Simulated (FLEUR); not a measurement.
## Short convergence ladders for KF (I4mm, 2 atoms in the cell)

```yaml
crystal:
  lattice:
    - [0.00000, 2.68838, 2.68838]
    - [2.68838, 0.00000, 2.68838]
    - [2.68838, 2.68838, 0.00000]
  atoms:
    - { symbol: K, position: [0.00930, 0.00930, 0.99070] }
    - { symbol: F, position: [0.50000, 0.50000, 0.50000] }
```

Base method: PBE, all-electron FLAPW (FLEUR), scalar-relativistic valence run with FLEUR.

Base settings: Kmax = 3.8 1/bohr; GmaxXC = 15.2 1/bohr; xcFunctional = pbe; jspins = 1; l_soc = F; mode = hist; fermiSmearingEnergy = 0.00183747 Htr; mesh (inpgen div1-3) = 3 3 3; inpgen gamma flag = false; Gmax = 15.2 1/bohr.

**The setting Gmax**

Moved along: GmaxXC.

The mesh stays at the base's, so the ladder's end is converged at best in this setting alone.

Only quantities that move along the ladder and can be compared are tabulated; the gap is left out on so coarse a mesh.

| Gmax | free energy less the last step's (meV/atom) |
|---|---|
| 8.4 1/bohr | 0.22 |
| 9.5 1/bohr | -0.57 |
| 11.4 1/bohr | 0.01 |
| 13.3 1/bohr | 0.04 |
| 15.2 1/bohr | 0.07 |
| 17.1 1/bohr | 0.01 |
| 19 1/bohr | 0.00 |

Coarsest Gmax that holds the free energy within 0.5 meV/atom of the last step, with all finer ones: 11.4 1/bohr; the step before is off by 0.57 meV/atom.

**The density cutoff**

Moved along: GmaxXC.

The mesh stays at the base's, so the ladder's end is converged at best in this setting alone.

Only quantities that move along the ladder and can be compared are tabulated; the gap is left out on so coarse a mesh.

```csv
Gmax,free energy less the last step's (meV/atom)
7.6 1/bohr,0.57
8.5 1/bohr,0.18
9.3 1/bohr,-0.75
10.7 1/bohr,-0.18
12 1/bohr,-0.01
13.2 1/bohr,-0.02
15.2 1/bohr,0.00
```

Coarsest Gmax that holds the free energy within 0.5 meV/atom of the last step, with all finer ones: 10.7 1/bohr; the step before is off by 0.75 meV/atom.

On the base run: the starting cell has typed, rounded lattice constants, without a prior relaxation at this level. Its lattice was rescaled by up to half a per cent. One atom was moved a little off its site on purpose. Values depend on the basis (sphere radii, cutoffs, local orbitals), which need not be converged.
